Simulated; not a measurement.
## Amorphous Sn₃₀O₆₀

Preparation: random packing, a CHGNet melt and quench, and a DFT relaxation. O atoms were pushed apart under 1.9 Å during the dynamics, to hinder bonds among them. The hot cell started wider than the set density and was brought back towards it in steps. It is the lowest in DFT energy of 4 quenches. It is a model cell: composition and starting density were chosen by hand, and all elements were melted together. No dispersion term was used. It was annealed in between by ab initio MD, 121 steps of 2.0 fs from 1265 K.

The numbers are results of PBE, scalar-relativistic without spin-orbit coupling (plane waves to 420 eV, PAW), not measurements. Geometry, pressure, stress and energy are those of the PBE run. Its sampling: a 2×2×2 Γ-centred mesh; Fermi-Dirac width 0.02 eV; no spin polarisation. The levels at the Fermi energy are partly filled. A closed spacing in one fast-quenched cell at PBE doesn't show the material to be a metal.

The number of atoms in the cell is 90 and the density (volume relaxed, without dispersion) is 6.45 g/cm³. The volume per atom comes out as 87.3 bohr^3 and the pressure on a 2×2×2 Γ-centred mesh comes out as 0.14 GPa. The largest force and stress component on that mesh (the relaxation ran on the zone centre alone) is 0.15 eV/Å and 0.2 GPa, the energy relative to rutile SnO2 (lowest mix at this level among the phases computed, not always the ambient ones) comes out as 0.230 eV/atom and the gap on a 2×2×2 Γ-centred mesh (PBE) is within the smearing (under twice its width).

Neighbours within Sn-Sn 3.06 Å, Sn-O 2.54 Å, O-O 1.58 Å count as bonded. Two cations that share two anions don't count as bonded, nor two that share one unless they lie closer than Sn-Sn 2.97 Å.

| Quantity | Result |
|---|---|
| Mean coordination of Sn by anions | 6.03 (4 with 5, 21 with 6, 5 with 7) |
| Mean coordination of O | 3.05 (2 with 2, 53 with 3, 5 with 4) |
| Mean Sn-O bond | 2.135 Å (spread 0.089 Å, 181 counted) |
| Mean O-O bond | 1.483 Å (spread 0.000 Å, 1 counted) |

Its density started from a set value of 6.39 g/cm³. The simulated quench (nominally 170 K/ps over its main leg) is rapid and tends to freeze in more defects than a deposited or slowly cooled glass has. A cell of this size samples the disorder only roughly. Volume and shape were free in the relaxation. On a 2×2×2 Γ-centred mesh force components of up to 0.15 eV/Å stay, since the relaxation ran on the zone centre alone.
